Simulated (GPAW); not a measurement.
Input and output of a self-consistent single point for MgF2 (Pnnm, 6 atoms in the cell) (GPAW).

Level of theory: LDA (Perdew-Wang 92), GPAW PAW datasets LDA (gpaw-data 1.0.1) (plane waves; GPAW).

The change in words: lattice scaled by 0.98. Reference geometry:
```
MgF2
1.0
    4.57943     0.00000     0.00000
    0.00000     4.66913     0.00000
    0.00000     0.00000     3.04935
Mg F
2 4
Direct
  0.50000   0.50000   0.50000
  0.00000   0.00000   0.00000
  0.78583   0.17982   0.50000
  0.21417   0.82018   0.50000
  0.28583   0.32018   0.00000
  0.71417   0.67982   0.00000
```

Reference input (self-consistent single point, DFT LDA (Perdew-Wang 92), plane waves, GPAW PAW datasets LDA (gpaw-data 1.0.1)): mode = pw; ecut = 950 eV; xc = LDA; kpts = 6 6 9; mesh shift (steps) = 0 0 0; occupations.name = fermi-dirac; occupations.width = 0 eV; nbands = -4; convergence.density = 1e-05 e/electron; convergence.bands = -2; symmetry.symmorphic = false; symmetry.tolerance = 0.0005. This run's input differs from it in these lines:

```diff
@@ -5,11 +5,11 @@
 atoms = Atoms(['Mg', 'Mg', 'F', 'F', 'F', 'F'],
-              cell=[[4.579429, 0.000000, 0.000000],
-                    [0.000000, 4.669134, 0.000000],
-                    [0.000000, 0.000000, 3.049347]],
-              positions=[[2.289715, 2.334567, 1.524674],
+              cell=[[4.487840, 0.000000, 0.000000],
+                    [0.000000, 4.575751, 0.000000],
+                    [0.000000, 0.000000, 2.988360]],
+              positions=[[2.243920, 2.287876, 1.494180],
                          [0.000000, 0.000000, 0.000000],
-                         [3.598653, 0.839604, 1.524674],
-                         [0.980776, 3.829530, 1.524674],
-                         [1.308938, 1.494963, 0.000000],
-                         [3.270491, 3.174171, 0.000000]],
+                         [3.526679, 0.822812, 1.494180],
+                         [0.961161, 3.752939, 1.494180],
+                         [1.282759, 1.465064, 0.000000],
+                         [3.205081, 3.110687, 0.000000]],
               pbc=True)
```

Output (repeated stretches shortened):

```
     iter     time        total  log10-change:
                         energy   eigst   dens
iter:   1 --:--:--   -36.937455   +0.20
iter:   2 --:--:--   -36.479356   -0.64  -1.19
iter:   3 --:--:--   -35.032777   -0.32  -1.24
iter:   4 --:--:--   -35.383223   -0.18  -1.49
iter:   5 --:--:--   -34.979730   -0.60  -1.62
iter:   6 --:--:--   -34.928708   -1.79  -2.07
iter:   7 --:--:--   -34.938092   -2.17  -2.68
iter:   8 --:--:--   -34.926321c  -2.59  -2.41
iter:   9 --:--:--   -34.926088c  -3.68  -2.98
iter:  10 --:--:--   -34.926227c  -3.37  -3.29
iter:  11 --:--:--   -34.925985c  -4.25  -3.39
iter:  12 --:--:--   -34.925976c  -4.63  -3.96
iter:  13 --:--:--   -34.925978c  -4.99  -4.74
iter:  14 --:--:--   -34.925977c  -5.49  -4.50
iter:  15 --:--:--   -34.925977c  -5.82  -5.10c
iter:  16 --:--:--   -34.925977c  -6.08  -5.14c
iter:  17 --:--:--   -34.925977c  -6.19  -5.21c
iter:  18 --:--:--   -34.925977c  -6.63  -5.33c
iter:  19 --:--:--   -34.925977c  -6.80  -5.36c
iter:  20 --:--:--   -34.925977c  -6.79  -5.35c
iter:  21 --:--:--   -34.925977c  -6.96  -5.48c
iter:  22 --:--:--   -34.925977c  -7.03  -5.54c
iter:  23 --:--:--   -34.925977c  -7.38  -5.59c
iter:  24 --:--:--   -34.925977c  -8.00c -5.66c
Converged after 24 iterations.

Dipole moment: (-0.000000, 0.000001, 0.000000) |e|*Ang

Energy contributions relative to reference atoms: (reference = -21650.295202)

Kinetic:        +37.042940
Potential:      -33.317269
External:        +0.000000
XC:             -38.358679
Entropy (-ST):   +0.000000
Local:           -0.292969
SIC:             +0.000000
--------------------------
Free energy:    -34.925977
Extrapolated:   -34.925977

Showing only first 2 kpts
 Kpt  Band  Eigenvalues  Occupancy
  0    22     -0.12884    2.00000
  0    23      0.12908    2.00000
  0    24      7.37551    0.00000
  0    25     12.38163    0.00000

  1    22     -0.17190    2.00000
  1    23      0.06407    2.00000
  1    24      7.76593    0.00000
  1    25     12.68434    0.00000

Fermi level: 3.75230

Gap: 7.246 eV
Transition (v -> c):
   [... lines left out ...]
  0 Mg    0.00000    0.00000    0.00000
  1 Mg    0.00000    0.00000    0.00000
  2 F    -0.01710    0.05410    0.00000
  3 F     0.01710   -0.05410    0.00000
  4 F    -0.01710   -0.05410    0.00000
  5 F     0.01710    0.05410    0.00000

Stress tensor:
    -0.000581     0.000000     0.000000
     0.000000    -0.000115     0.000000
     0.000000     0.000000    -0.006331
Stress (GPa, Voigt): [-0.0931 -0.0185 -1.0143  0.      0.      0.    ]
```

The run converged in 24 iterations. GPAW prints stress with tension positive. Against the reference run the free energy falls by 4.9 meV/atom, the largest force goes from 0.087 to 0.057 eV/Å and the gap on the mesh goes from 6.809 to 7.246 eV.

At such cutoffs GPAW's stress carries a finite-basis (Pulay) error, which enters relaxed cells too; its log prints stress with tension positive.

The starting cell comes from a database of computed structures (which also holds hypothetical and non-ambient phases and stackings), without a prior relaxation at this level. Its lattice was rescaled by a random factor within 2.5 % of one. For this run, on top of that: lattice scaled by 0.98.

Cost on one core of a shared machine: roughly 7 min.
